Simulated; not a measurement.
Start from PtS$_{2}$ in the CdI2 type structure (space group P-3m1, No. 164; a = 3.552 Å, c = 5.128 Å; layered, stacked along the Cartesian z axis).

Method: r2SCAN+rVV10 (PAW; 500 eV plane waves; without spin-orbit coupling).

Before the change:

The band gap is 0.80 eV and the volume per atom is 18.68 Å³. The hole mass at Γ is 0.42 mₑ along c; across, the band is nearly flat there (over 50 mₑ).

One thing is altered: cell and atoms relaxed at a pressure of 0.7 GPa.

**Question.** Estimate the effect on the band gap, volume per atom and hole mass.

**Answer.** The band gap drops by 0.19 eV, from 0.80 eV to 0.61 eV; the volume per atom drops by 0.48 Å³, from 18.68 Å³ to 18.20 Å³; the hole mass is 0.40 mₑ along c, 2.5 mₑ across (at Γ).

Spin-orbit coupling, missing from the scalar runs, can matter with Pt. Load acts through the strain it causes; cell and atoms are relaxed under it. Masses are band curvatures over ±0.01 Å⁻¹ around the edge. Stability against distortions was not tested.
